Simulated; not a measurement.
The starting structures come from a database of crystals and need not be the phases stable at ambient conditions.

Evanescent states of SrGaSnH (P3m1, not sure to be the ambient phase, 4 atoms a cell, 22.5 Å³ an atom) along the normal of (001)

These are r2SCAN (plane waves, PAW) values and carry that method's errors.

No gap correction and no spin-orbit coupling.

Energies count from the valence-band top; κ is the least over a 12×12 mesh across the current.

```tsv
E (eV)	κ (1/Å)	where
0.03	0.070	Γ
0.09	0.116	Γ
0.15	0.133	Γ
0.21	___	Γ
0.27	___	Γ
0.33	___	Γ
0.39	___	Γ
0.45	___	off Γ
0.51	___	off Γ
0.57	0.096	off Γ
0.63	0.079	off Γ
0.69	0.057	off Γ
```

**Question.** Complete the blanks.

**Answer.** 
- 0.21, κ (1/Å): 0.134
- 0.27, κ (1/Å): 0.134
- 0.33, κ (1/Å): 0.132
- 0.39, κ (1/Å): 0.128
- 0.45, κ (1/Å): 0.122
- 0.51, κ (1/Å): 0.110
